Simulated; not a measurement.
GeTe (Fm-3m, No. 225, 2 atoms in the cell; start COD 1539475), treated with r²SCAN+rVV10 (PAW).

From the output:

```
WARN output.stress: scf.convergence.dr2_threshold = 1e-7 eV (the SCF's general default) is looser than the 2e-10 eV advised for a printed stress (1e-10 eV for …
Relaxation: its limit of steps is 80 (relax.max_steps)
Crystal: 2 atoms, lattice volume = 53.492 Å³
Basis set: ecut = 560 eV, 1639 PW (Γ), exchange–correlation on 108×108×108 points (27 copies of the dense FFT grid, shifted against one another)
Bands: 19, of which v1, the nominal top of the filled ones, is band 15 counted from 1 (14 counted from 0)
Symmetry: 48 space group operations
Space group: Fm-3m (ITA 225), of the structure as read, at distance tolerance 3.8e-5 Å
k-points: 47 of 1000
Initial density: superposition of atomic densities (chi_scale 0.1, normalization cell, long waves kept (reshape's long-wave potential 0.00 eV rms))
Functional: x = r2scan, c = r2scan + rvv10(b = 11.95, C = 0.0093); τ floored in thin density (d = 2e-4 eV/Å³)
SCF iter   1: F=—  HF=-11294.568322 eV  |F-HF|=—  |Δ(HF+E_count)|=         —  Δρ=1.32e-2  dr2=5.82e-2  dr2_τ=8.15e-4
SCF iter   2: F=—  HF=-11294.614307 eV  |F-HF|=—  |Δ(HF+E_count)|=   4.60e-2  Δρ=7.02e-3  dr2=1.77e-2  dr2_τ=2.16e-4
  ...
SCF 1 converged in 7 iterations: F = -11294.624097 eV  dr2 = 5.42e-9
relax step   1: F+E_penalty+E_count = -11294.62409651 eV  Δ(F+E_penalty+E_count) = +0.000e0 eV  max|allowed force component| = 1.739e-29 eV/Å  Δτ_max = 0.0000 Å  (7 SCF iters, accepted)
Crystal: 2 atoms, lattice volume = 53.492 Å³
Initial density: handed on by an earlier stage of this run
SCF iter   1: F=—  HF=-11294.624097 eV  |F-HF|=—  |Δ(HF+E_count)|=         —  Δρ=3.92e-6  dr2=5.42e-9  dr2_τ=7.57e-11
SCF iter   2: F=-11294.624097 eV  HF=-11294.624097 eV  |F-HF|=5.35e-10  |Δ(HF+E_count)|=   1.39e-9  Δρ=2.04e-6  dr2=1.30e-9  dr2_τ=2.82e-11
SCF 2 converged in 2 iterations: F = -11294.624097 eV  dr2 = 1.30e-9
SCF converged after 2 iterations
Free energy (F): -11294.624097 eV
Internal energy: -11294.624096 eV  (E = F + TS)
E sigma→0 (E₀):  -11294.624096 eV
Fermi energy:    9.484786 eV
--- Forces (eV/Å), atoms counted from 1 ---
  atom   1  Ge     0.00000000    -0.00000000     0.00000000
  atom   2  Te     0.00000000    -0.00000000     0.00000000
--- Stress (GPa, compression-positive) ---
       -1.061183      -0.000000       0.000000
       -0.000000      -1.061183      -0.000000
        0.000000      -0.000000      -1.061183
  P = ⅓ Tr σ = -1.0612 GPa (-10.612 kbar)
```

### Question
Write an input file that could have produced this run (the log leaves some choices open).

### Answer
One answer among several that fit: 
Input:
```yaml
crystal:
  lattice:
    - [0.0, 2.9905620423, 2.9905620423]
    - [2.9905620423, 0.0, 2.9905620423]
    - [2.9905620423, 2.9905620423, 0.0]
  atoms:
    - { symbol: Ge, position: [0.0, 0.0, 0.0] }
    - { symbol: Te, position: [0.5, 0.5, 0.5] }
basis:
  ecutwfc: 560
  ecutrho_ratio: 4
  xc_grid: 3
kpoints:
  mp_grid: { grid: [10, 10, 10] }
hamiltonian:
  xc: r2scan
  dispersion: rvv10
  pseudopotentials: { paw: { folder: ./paw }, kind: paw }
scf:
  occupations: { method: fermi_dirac, width: 0.01 }
output:
  forces: true
  stress: true
  eigenvalues: true
relax:
  f_tol: 0.004
  escape_saddle: false
  max_steps: 80
```

The cell is one volume of an energy–volume scan, off the minimum.

The PAW data were made under PBE.

Note: the relaxation could not lower the start's symmetry, so the cell can be a saddle point above a distorted one.
